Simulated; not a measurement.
System: cubic perovskite RbZnF3. Method: PBE0 (plane waves, PAW).

Input:

Input:
```yaml
crystal:
  lattice:
    - [4.2001266012, 0.0, 0.0]
    - [0.0, 4.2001266012, 0.0]
    - [0.0, 0.0, 4.2001266012]
  atoms:
    - { symbol: Rb, position: [0.0, 0.0, 0.0] }
    - { symbol: Zn, position: [0.5, 0.5, 0.5] }
    - { symbol: F, position: [0.5, 0.0, 0.5] }
    - { symbol: F, position: [0.0, 0.5, 0.5] }
    - { symbol: F, position: [0.5, 0.5, 0.0] }
basis:
  ecutwfc: 460
  ecutrho_ratio: 4
  xc_grid: 2
kpoints:
  mp_grid: { grid: [6, 6, 6] }
hamiltonian:
  xc: pbe0
  dispersion: none
  pseudopotentials: { kind: paw }
scf:
  occupations: { method: fermi_dirac, width: 0.01 }
  convergence: { dr2_threshold: 0.0000000005 }
output:
  forces: true
  stress: true
  eigenvalues: true
```

### Question
How many irreducible k-points, plane waves at Γ does the program set up, and what pressure does the run end with?

### Answer
20 irreducible k-points, 1647 plane waves at Γ; P = -3.18 GPa, so the cell is stretched on average and its volume would shrink at this level.

Excerpt of the program's output:

```
WARN output.stress: scf.exx.energy_threshold = 1e-6 eV is looser than the 5e-8 eV advised for a stress under a hybrid functional (1e-8 eV for each atom of the …
Crystal: 5 atoms, lattice volume = 74.095 Å³
Basis set: ecut = 460 eV, 1647 PW (Γ), exchange–correlation on 60×60×60 points (8 copies of the dense FFT grid, shifted against one another)
Bands: 26, of which v1, the nominal top of the filled ones, is band 21 counted from 1 (20 counted from 0)
Symmetry: 48 space group operations
Space group: Pm-3m (ITA 221), of the structure as read, at distance tolerance 4.2e-5 Å
k-points: 20 of 216
Functional: x = pbe(κ = 0.804, μ = 0.2195149727645171), c = pbe(β = 0.06672455060314922), warm-up for x = 0.75 pbe(κ = 0.804, μ = 0.2195149727645171) + 0.25 exact, c = pbe(β = 0.06672455060314922)
SCF iter   1: F=—  HF=-9015.767134 eV  |F-HF|=—  |Δ(HF+E_count)|=         —  Δρ=1.41e-3  dr2=8.97e-4
SCF iter   2: F=-9015.767098 eV  HF=-9015.767100 eV  |F-HF|=1.58e-6  |Δ(HF+E_count)|=   3.43e-5  Δρ=5.31e-4  dr2=6.42e-5
Crystal: 5 atoms, lattice volume = 74.095 Å³
Initial density: handed on by an earlier stage of this run
Functional: x = 0.75 pbe(κ = 0.804, μ = 0.2195149727645171) + 0.25 exact, c = pbe(β = 0.06672455060314922)
  ...
Crystal: 5 atoms, lattice volume = 74.095 Å³
SCF iter   5: F=—  HF=-9018.120233 eV  |F-HF|=—  |Δ(HF+E_count)|=   2.35e-8  Δρ=2.63e-6  dr2=2.83e-9
SCF iter   6: F=-9018.120233 eV  HF=-9018.120233 eV  |F-HF|=2.91e-11  |Δ(HF+E_count)|=  9.06e-10  Δρ=3.20e-7  dr2=1.08e-10
SCF 3 converged in 6 iterations: F = -9018.120233 eV  dr2 = 1.08e-10
Free energy (F): -9018.120233 eV
Internal energy: -9018.120233 eV  (E = F + TS)
E sigma→0 (E₀):  -9018.120233 eV
Fermi energy:    4.807531 eV
--- Forces (eV/Å), atoms counted from 1 ---
  atom   1  Rb    -0.00000000     0.00000000    -0.00000000
  atom   2  Zn     0.00000000    -0.00000000    -0.00000000
  atom   3  F      0.00000000    -0.00000000    -0.00000000
  atom   4  F      0.00000000     0.00000000     0.00000000
  atom   5  F      0.00000000     0.00000000     0.00000000
--- Stress (GPa, compression-positive) ---
       -3.179650       0.000000      -0.000000
       -0.000000      -3.179650       0.000000
        0.000000       0.000000      -3.179650
  P = ⅓ Tr σ = -3.1797 GPa (-31.797 kbar)
```

The cell is one volume of an energy–volume scan, off the minimum.

The PAW data were made under PBE.

Note: the volume lies 6 % above that of the published cell.

The result took about 2.8 core-minutes (a rough figure).

The program is an electronic-structure code.
